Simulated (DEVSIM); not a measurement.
System: TiN/La2O3/p-GaAs capacitor, at 300 K.

| layer (left to right) | material | thickness (nm) | Na (cm⁻³) |
|---|---|---|---|
| 1 | La2O3 | 24.0 | - |
| 2 | GaAs | 1400 | 2.2e17 |

Metal gate on the left, work function 4.7 eV. Fixed charge at the semiconductor interface -6.8e11 cm⁻² (in units of +e); no interface traps.

Constants are typed, rounded textbook-type inputs, not results; the design itself was drawn at random and stands for no fabricated device. Values at 300 K.

```
parameter      La2O3    GaAs
-------------  -----  ------
gap (eV)         5.8   1.424
affinity (eV)    1.8    4.07
permittivity      27    12.9
Nc (cm⁻³)          -  4.7e17
Nv (cm⁻³)          -    9e18
```

DEVSIM, 1D Poisson equation in equilibrium, Boltzmann statistics, complete ionisation; no quantum confinement or tunnelling. Metal contacts follow the ideal Schottky-Mott rule: no Fermi-level pinning, no interface dipoles.

Question: Give the band bending (positive: bands bend down) and minority sheet density.

Answer: 
```json
[
 {"Vg (V)": "-0.9", "ψs (V)": "-0.086", "minority carriers (cm⁻²)": "< 1e8"},
 {"Vg (V)": "-0.6", "ψs (V)": "-0.005", "minority carriers (cm⁻²)": "< 1e8"},
 {"Vg (V)": "-0.3", "ψs (V)": "0.178", "minority carriers (cm⁻²)": "< 1e8"},
 {"Vg (V)": "0", "ψs (V)": "0.412", "minority carriers (cm⁻²)": "< 1e8"},
 {"Vg (V)": "0.3", "ψs (V)": "0.661", "minority carriers (cm⁻²)": "< 1e8"},
 {"Vg (V)": "0.6", "ψs (V)": "0.919", "minority carriers (cm⁻²)": "< 1e8"},
 {"Vg (V)": "0.9", "ψs (V)": "1.182", "minority carriers (cm⁻²)": "1.6e8"}
]
```
